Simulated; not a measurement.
Quick settings and what they miss: CaGaSi (P-6m2, 3 atoms in the cell)

Self-consistent single point.

```yaml
crystal:
  lattice:
    - [4.00810, 0.00000, 0.00000]
    - [-2.00405, 3.47111, 0.00000]
    - [0.00000, 0.00000, 4.30135]
  atoms:
    - { symbol: Ca, position: [0.66667, 0.33333, 0.00000] }
    - { symbol: Ga, position: [0.00000, 0.00000, 0.50000] }
    - { symbol: Si, position: [0.33333, 0.66667, 0.50000] }
```

Method of the run: LDA (PW92), harder PAW files (source: dft) made with PBE (plane waves).

Base settings: basis.ecutwfc = 1020 eV; kpoints.mp_grid.grid = 13 13 10; hamiltonian.xc = lda; hamiltonian.pseudopotentials = {kind: paw, source: dft}; scf.occupations.method = fermi_dirac; scf.occupations.width = 0.1 eV.

Tight run (finer mesh or higher cutoff; not a proven limit): basis.ecutwfc: 1020 eV → 1430 eV; kpoints.mp_grid.grid: 13 13 10 → 18 18 14; scf.convergence.dr2_threshold: default (1e-07 eV) → 1e-09 eV. It gave Fermi level (on the code's own zero) 9.66 eV; pressure 1.45 GPa.

Quick runs, as changes from the base:
- A: the base itself
- B: basis.ecutwfc: 1020 eV → 510 eV; kpoints.mp_grid.grid: 13 13 10 → 2 2 2; scf.occupations.width: 0.1 eV → 0.272 eV
- C: basis.ecutwfc: 1020 eV → 715 eV; kpoints.mp_grid.grid: 13 13 10 → 4 4 4
- D: basis.ecutwfc: 1020 eV → 610 eV; kpoints.mp_grid.grid: 13 13 10 → 1 1 1; scf.occupations.method: fermi_dirac → cold; scf.occupations.width: 0.1 eV → 0.136 eV; scf.convergence.dr2_threshold: default (1e-07 eV) → 0.001 eV

Energies are extrapolated to zero smearing width, which holds to low order in the width alone.

The count of work is k-points × plane waves × bands × iterations; it is no time. 

Pressures in the table are the program's without its Pulay estimate, at a fixed set of plane waves; the tight run's value above holds the estimate.

The starting cell comes from a database of computed structures (which also holds hypothetical and non-ambient phases and stackings), without a prior relaxation at this level. Its lattice was rescaled by a random factor within 2.5 % of one.

| run | energy less tight (meV/atom) | pressure less tight (GPa) | count of work / tight |
|---|---|---|---|
| A | 0.8 | -0.01 | 0.21 |
| B | 5958.9 | -279.89 | 0.0024 |
| C | 154.1 | -9.17 | 0.012 |
| D | 4265.7 | -46.37 | 0.00051 |

Among the runs at the tight run's level, the energy misses run from 0.8 to 5958.9 meV/atom.

Left out of this page: 2 runs of the series unsound by tests on forces, stress, charge or solver warnings.

Keys are those of the program.
